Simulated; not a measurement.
Lattice thermal conductivity (direction average) of AlAs in the zinc blende structure from the linearised phonon Boltzmann equation (three-phonon plus isotope scattering), PBEsol density-functional theory (plane waves, PAW); third-order constants from a 54-atom supercell out to 5.2 Å, harmonic mesh 6×6×6, k mesh 6×6×6, scattering mesh 15×15×15. Dynamical quadrupoles are not included in the interpolation of the phonons between the solved wave vectors. Unless called populations, κ holds the coherence term between modes besides the Boltzmann populations.

| T (K) | κ (W/m/K) |
|---|---|
| 200 | 132 |
| 250 | 102 |
| 300 | 83.7 |
| 400 | 61.7 |
| 500 | 49.0 |
| 600 | 40.7 |
| 800 | 30.4 |
| 1000 | ? |

Question: Fit a power law y = A x^b to κ (y) against T (x) over the rows shown, predict the withheld row, and say how far to trust it.

Answer: With u = ln x and v = ln y, the means are 5.973 and 4.153, Σ(u−ū)(v−v̄) = -1.558 and Σ(u−ū)² = 1.476, so the slope is -1.06 and the intercept 10.46. The largest residual of the fit is 2.4. At x = 1000 it predicts 23.7; the computed value is 24.3, so the extrapolation misses by -0.6 (-2.4 %). The form of the fit is imposed, not derived, and one withheld row is a single test of it.

Computed at 300 K against measurement: lattice thermal conductivity 83.7 computed, 98 measured W/(m K) (-15 %; Cormac Toher, Corey Oses, Jose J. Plata et al., Physical Review Materials (2017), arXiv:1611.05714).  

The result is for a perfect infinite crystal and omits four-phonon processes.

The crystal is held in this phase throughout; melting and phase transitions are not modelled.

The PAW data sets were generated under PBE and serve the other functionals too.

The program is an electronic-structure code.
